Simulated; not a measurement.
Start from CdO in the rock salt structure (space group Fm-3m, No. 225; a = 4.768 Å).

The other end (x = 1) is CdSe in the rock salt structure (space group Fm-3m, No. 225; a model cell, its experimental status unchecked): 23.61 Å³/atom, gap zero; this end may not be an ambient phase.

Calculations: PBE, scalar-relativistic without spin-orbit coupling, earlier PAW set.

Se replaces a fraction x of O; each row is one arrangement (x, atoms in the cell, starting space group or random), fully relaxed.

One change was made to it. Results:

| quantity | base | after |
|---|---|---|
| mixing energy (to 0.01 eV only: unlike meshes or grids) (against an end that may be hypothetical) | – | +0.12 eV/atom |
| shortest interatomic distance | 2.384 Å | 2.435 Å |
| band gap | zero | zero |

Problem. Which of these changes matches the shifts?
A. x(Se) = 0.25, 8 atoms, Pm-3m
B. x(Se) = 0.25, 8 atoms, C2/m
C. x(Se) = 0.75, 8 atoms, Pm-3m
D. x(Se) = 0.5, 4 atoms, P4/mmm
E. x(Se) = 0.333, 6 atoms, P-3m1

Solution. E, x(Se) = 0.333, 6 atoms, P-3m1. For comparison, the shortest interatomic distance in the other runs: x(Se) = 0.5, 4 atoms, P4/mmm gives 2.616 Å; x(Se) = 0.25, 8 atoms, C2/m gives 2.277 Å; x(Se) = 0.75, 8 atoms, Pm-3m gives 2.777 Å; x(Se) = 0.25, 8 atoms, Pm-3m gives 2.534 Å.

Each cell is one ordered arrangement of few atoms, which overstates ordering effects compared with a random alloy. No phonon test of stability was made. The final runs are not spin-polarised. This is not the structure that CdSe has at room temperature and ambient pressure. The zero or small gap of Cd3SeO2, CdO, CdSe and Cd2SeO can change with the level of theory.
